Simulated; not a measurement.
Band offsets of GaN less AlN at a (10-10) junction, both in the wurtzite type on the lattice of AlN, plain interfaces, from a 4/4 superlattice relaxed at PBE. Every level ran on that geometry; hybrids on coarser meshes.

Methods: PBE (plane waves to 420 eV, PAW); r2SCAN (plane waves to 500 eV, PAW); HSE06 (plane waves to 420 eV, PAW); HSE06 with spin-orbit coupling (plane waves to 420 eV, PAW). Geometries and values that name no level are of the first. Values not marked SOC have no spin–orbit coupling; PBE gaps are too small against experiment. Its k-point mesh 8×5×1, Fermi–Dirac width 0.01 eV. HSE06 ran on meshes of its own (6×4×4, 5×4×1, 5×4×3); its edges and gaps are taken over the mesh and over extra points off it, mostly where PBE has its edges.

```tsv
level	valence offset (eV)	conduction offset (eV)	alignment
PBE	+0.77	-1.33	type I
r2SCAN	+0.82	-1.49	type I
HSE06 edges, PBE line-up	___	___	___
HSE06	___	___	–
HSE06+SOC	___	___	___
```

Problem. Complete the blanks.

Solution. 
- HSE06 edges, PBE line-up, valence offset (eV): +0.85
- HSE06 edges, PBE line-up, conduction offset (eV): -1.32
- HSE06 edges, PBE line-up, alignment: type I
- HSE06, valence offset (eV): +0.81
- HSE06, conduction offset (eV): -1.36
- HSE06+SOC, valence offset (eV): +0.81
- HSE06+SOC, conduction offset (eV): -1.36
- HSE06+SOC, alignment: type I

Against the last row, PBE's valence offset differs by -0.04 eV and its conduction offset by +0.03 eV (PBE less that row).
